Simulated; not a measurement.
The starting structures come from a database of crystals and need not be the phases stable at ambient conditions.

By PBEsol, the system below comes out a metal.

Number of open channels a spin (the run has no spin polarisation) at the Fermi level over the two-dimensional zone of Sr2Rh (Fm-3m, not sure to be the ambient phase, 3 atoms a cell, 32.4 Å³ an atom), current along the normal of (001), in fractions of the in-plane reciprocal vectors; no spin-orbit coupling.

Level of theory: PBEsol (plane waves, PAW).

```
|999995999999959999|
|999995999999959999|
|999955999999955999|
|999550099999005599|
|055500055555000555|
|999900555555500999|
|999995555555559999|
|999995555555559999|
|999995555555559999|
|999995555555559999|
|999995555555559999|
|999900555555500999|
|055500055555000555|
|999550099999005599|
|999955999999955999|
|999995999999959999|
|999995999999959999|
|999990999999909999|
```
Scale: ten equal steps from 0 (start of '0') to 2 (end of '9'), in the order '0123456789'; x runs from -0.500 to 0.444, y from -0.500 (bottom) to 0.444 (top).

### Question
The cell's area is 26.66 Å². Estimate the mean number of channels a spin and the conductance per area of both spins together.

### Answer
Mean 1.48 channels, 10 % of the zone closed; G/A = 2 × 3.874 × 10⁻⁵ S × 1.48 / 26.66 Å² = 0.43 × 10¹⁵ S/m².
